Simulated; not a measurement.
## What C on a B site (arrangement A) does to TiB2

The parent structure is a 12-atom supercell of TiB2 (space group P6/mmm, No. 191; a = 3.0173 Å, c = 3.1849 Å) at its relaxed geometry.

It is then changed as follows: a neutral C on a B site (arrangement A), atoms relaxed at fixed cell, starting from a slightly rattled geometry.

The values are results of PBEsol, no spin-orbit coupling, earlier PAW set, not measurements. k-mesh 9×9×9 (Γ-centred); smearing 0.05 eV (Fermi–Dirac).

The pressure goes from zero to -5.7 GPa and the mean distance from the defect site to its nearest host atoms falls by 0.03 Å (1.74 Å → 1.71 Å).

The cell is small, so the values are those of an ordered compound at a high defect concentration; dilute-limit values will differ. A case with no gap was solved on a k-mesh chosen for an insulator, which is coarse for it. All final runs are without spin polarisation. The defect cell is not spin-polarised.
